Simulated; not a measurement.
## CsCaH₃ (Pm-3m, No. 221, 5 atoms in the cell; start mp-644203)

The numbers are results of PBEsol+SOC (PAW), not measurements.

Run with plane-wave cutoff 520 eV, 8×8×8 k mesh, Fermi–Dirac smearing 0.01 eV, PAW data made under PBE.

Cell (relaxed with PBEsol):

CaCsH3 has the cubic space group Pm-3m (No. 221), the cubic perovskite structure, Pearson symbol cP5. Cell: a = b = c = 4.540 Å, α = β = γ = 90.00°. Cs on 1a has 12 H at 3.210 Å (cuboctahedral). Ca on 1b is coordinated by 6 H at 2.270 Å (octahedral). H on 3c is coordinated by 2 Ca at 2.270 Å and 4 Cs at 3.210 Å (octahedral). (Neighbours: up to the widest gap in distance over summed covalent radii, below 1.35, at either atom; cation-cation and far metal-metal contacts left out.)

- band gap: 2.83 eV (direct)
- Γ–Γ gap: 6.36 eV

Static lattice: no zero-point or thermal effects.

The result took very roughly 50 core-seconds.

A start named mp-… is a Materials Project structure, which need not be a measured phase.

The program is a first-principles code.
